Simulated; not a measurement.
## A computed series for MgSe: response to strain

The parent structure is MgSe in the rock salt structure (space group Fm-3m, No. 225; a = 5.508 Å). Axes: x, y, z lie along the cube axes.

Strains are applied to the cell and any free atomic positions relax.

The values are results of Kohn–Sham DFT with the PBE functional, run with PAW and 420 eV plane waves, scalar-relativistic without spin-orbit coupling, not measurements.

Notes on the quantities. energy relative to the base: free energy F.

```json
[
 {"variant": "base", "gap character": "–", "electron mass": "0.48 mₑ along k, 0.24 mₑ across (at X)", "energy relative to the base": "0 meV/atom", "band gap": "1.77 eV", "volume per atom": "20.89 Å³"},
 {"variant": "uniaxial strain ε_zz = −3.00 %", "gap character": "indirect, Γ → M", "electron mass": "0.45 mₑ along k, 0.25 mₑ across (at X)", "energy relative to the base": "+7.6 meV/atom", "band gap": "1.69 eV", "volume per atom": "20.26 Å³"},
 {"variant": "uniaxial strain ε_zz = −2.50 %", "gap character": "indirect, Γ → M", "electron mass": "0.46 mₑ along k, 0.25 mₑ across (at X)", "energy relative to the base": "+5.2 meV/atom", "band gap": "1.70 eV", "volume per atom": "20.37 Å³"},
 {"variant": "uniaxial strain ε_zz = −2.00 %", "gap character": "indirect, Γ → M", "electron mass": "0.46 mₑ along k, 0.24 mₑ across (at X)", "energy relative to the base": "+3.2 meV/atom", "band gap": "1.72 eV", "volume per atom": "20.47 Å³"},
 {"variant": "uniaxial strain ε_zz = −1.50 %", "gap character": "indirect, Γ → M", "electron mass": "0.47 mₑ along k, 0.24 mₑ across (at X)", "energy relative to the base": "+1.8 meV/atom", "band gap": "1.73 eV", "volume per atom": "20.57 Å³"},
 {"variant": "uniaxial strain ε_zz = −1.00 %", "gap character": "indirect, Γ → M", "electron mass": "0.47 mₑ along k, 0.24 mₑ across (at X)", "energy relative to the base": "+0.8 meV/atom", "band gap": "1.74 eV", "volume per atom": "20.68 Å³"},
 {"variant": "uniaxial strain ε_zz = −0.50 %", "gap character": "indirect, Γ → M", "electron mass": "0.47 mₑ along k, 0.24 mₑ across (at X)", "energy relative to the base": "+0.2 meV/atom", "band gap": "1.76 eV", "volume per atom": "20.78 Å³"},
 {"variant": "uniaxial strain ε_zz = +0.50 %", "gap character": "indirect, Γ → X", "electron mass": "0.48 mₑ along k, 0.24 mₑ across (at X)", "energy relative to the base": "+0.2 meV/atom", "band gap": "1.74 eV", "volume per atom": "20.99 Å³"},
 {"variant": "uniaxial strain ε_zz = +1.00 %", "gap character": "indirect, Γ → X", "electron mass": "0.47 mₑ along k, 0.24 mₑ across (at X)", "energy relative to the base": "+0.7 meV/atom", "band gap": "1.71 eV", "volume per atom": "21.10 Å³"},
 {"variant": "uniaxial strain ε_zz = +1.50 %", "gap character": "indirect, Γ → X", "electron mass": "0.47 mₑ along k, 0.24 mₑ across (at X)", "energy relative to the base": "+1.6 meV/atom", "band gap": "1.68 eV", "volume per atom": "21.20 Å³"}
]
```

Masses are band curvatures over ±0.01 Å⁻¹ around the edge. Along k means along the line from Γ to the band edge. Stability against distortions was not tested. Labels are those of the standard path for the cell's own space group.
